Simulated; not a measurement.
Surface energy of the (11-20) surface of rhombohedral GeTe in its 1x1 cell (cut with top plane Ge + Te, bottom plane Ge + Te), outermost plane spacing 2.11 Å in the ideal cut, worked from total energies, which count from the potentials' own zero.

The numbers are results of PBE (plane waves to 420 eV, PAW), not measurements.

Slab: 12 atoms, Ge6Te6, 10.6 Å thick at the start; k 6x4x1, smearing 0.025 eV, dipole-corrected; all atoms relaxed; symmetry of the start imposed; no spin, no spin-orbit, no U.

```tsv
quantity	value
slab, Ge6Te6	-67649.9941 eV
bulk cell, GeTe, on the slab's in-plane mesh	-11275.1242 eV
area of one face	26.653 Å²
```

Question: What surface energy follows, as the mean over the slab's two faces?

Answer: the slab holds N = 6 bulk cells, so E(slab) − N·E(bulk) = 0.751 eV. Divided by 2A = 53.31 Å² this is 14.1 meV/Å², and with 1 eV/Å² = 16.02 J/m², γ = 0.23 J/m².
